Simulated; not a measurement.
Consider a 54-atom cell of Cd(Se,Te) started in the zinc blende structure, site fractions Se 0.778, Te 0.222, short-range order 0.00 among the nearest mixed sites (0 is random, a negative value favours unlike neighbours), space group P1 at the end. Its start:

```xyz
54
Lattice="0.0001 9.4519 9.4520 9.4524 -0.0002 9.4523 9.4521 9.4520 0.0001" Properties=species:S:1:pos:R:3 pbc="T T T"
Cd    -0.0119    -0.0070    -0.0003
Cd     3.1581     3.1614     0.0095
Cd     6.3102     6.2941     0.0192
Cd     3.0682     0.0937     3.0583
Cd     6.3712     3.2525     3.0598
Cd     9.3387     6.2309     3.0569
Cd     6.3949    -0.0702     6.3971
Cd     9.3709     3.2201     6.3862
Cd    12.6029     6.2907     6.4760
Cd    -0.0012     3.1617     3.1462
Cd     3.1584     6.3014     3.1489
Cd     6.3018     9.4342     3.1480
Cd     3.1424     3.3206     6.3020
Cd     6.2916     6.3106     6.2927
Cd     9.2810     9.4609     6.3116
Cd     6.3149     3.1478     9.4525
Cd     9.4530     6.2976     9.4631
Cd    12.6772     9.3680     9.5436
Cd     0.0095     6.2946     6.3092
Cd     3.2287     9.3618     6.3709
Cd     6.3928    12.5228     6.3920
Cd     3.0688     6.2293     9.3503
Cd     6.3837     9.5339     9.3610
Cd     9.3597    12.6876     9.5158
Cd     6.4744     6.2897    12.5920
Cd     9.3919     9.3671    12.5233
Cd    12.6046    12.5819    12.4520
Se     1.5078     1.6424     1.5073
Se     4.7087     4.7503     1.5520
Se     7.8536     7.8948     1.5525
Te     4.7892     1.6041     4.7474
Se     7.8537     4.7482     4.7465
Te    10.9792     7.8343     4.7285
Se     7.8799     1.5761     7.9206
Se    11.0027     4.7065     7.9472
Se    14.2262     7.8686     7.9286
Se     1.5347     4.7704     4.6843
Se     4.7487     7.8534     4.7079
Se     7.8532    11.0472     4.6644
Se     4.7863     4.7468     7.8954
Se     7.8548     7.8150     7.8971
Te    11.0269    11.0313     7.9199
Se     7.9218     4.6849    10.9855
Se    11.0286     7.8324    11.0259
Se    14.2413    11.0042    11.0048
Se     1.5358     7.8746     7.8748
Se     4.7096    11.0444     7.8975
Se     7.8749    14.2191     7.8808
Te     4.7497     7.8558    10.9630
Se     7.8787    11.0306    11.0241
Se    11.0029    14.1938    11.0016
Se     7.9219     7.8729    14.2207
Te    11.0067    11.0055    14.1985
Te    14.2036    14.1552    14.1979
```

The mixing enthalpy is taken against the end members in the zinc blende type (which need not be the stable form of CdSe), relaxed in the same cell and mesh.

The numbers are results of PBE (plane waves to 420 eV, PAW), not measurements. Scalar-relativistic, without spin–orbit coupling; with elements this heavy it can move edges by tenths of an eV. Its k-point mesh 2×2×2 shifted by 0.5, 0.5, 0.5, Fermi–Dirac width 0.01 eV.

```csv
end member,weight,volume per atom (Å³),PBE gap (eV)
CdSe,0.778,29.74,0.49
CdTe,0.222,36.26,0.58
```

Task: Predict the alloy's volume, bond lengths, mixing enthalpy and gap.

Result: volume per atom: 31.11 Å³
Cd–Se bonds (within 1.22 times the sum of covalent radii): 2.696 Å on average, from 2.662 to 2.717 (84)
Cd–Te bonds (within 1.22 times the sum of covalent radii): 2.825 Å on average, from 2.806 to 2.844 (24)
mixing enthalpy per site of the mixed sublattice: 18 meV
departure of the mean lattice parameter from Vegard's line: under 0.15 %, inside the noise of the relaxations
PBE gap over the mesh and listed points off it: 0.36 eV
gap bowing from this cell (PBE): 0.9 eV
